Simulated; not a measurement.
# Ti: response to strain

Consider Ti in the hcp (Mg type) structure (space group P6_3/mmc, No. 194; a = 2.936 Å, c = 4.640 Å; relaxed with 0.1 eV smearing).

Strains are applied to the cell and any free atomic positions relax.

Method: r2SCAN (PAW, no spin-orbit coupling).

Candidates:
(a) isotropic strain −0.50 %
(b) isotropic strain −2.50 %
(c) isotropic strain −3.00 %
(d) isotropic strain −1.00 %

Notes on the quantities. energy relative to the base: free energy F.

### Question
Order them by energy relative to the base, highest first.

### Answer
(c) isotropic strain −3.00 % (+55 meV/atom), (b) isotropic strain −2.50 % (+38 meV/atom), (d) isotropic strain −1.00 % (+5.8 meV/atom), (a) isotropic strain −0.50 % (+1.4 meV/atom)

Whether these cells are dynamically stable was not tested. All final runs are without spin polarisation.
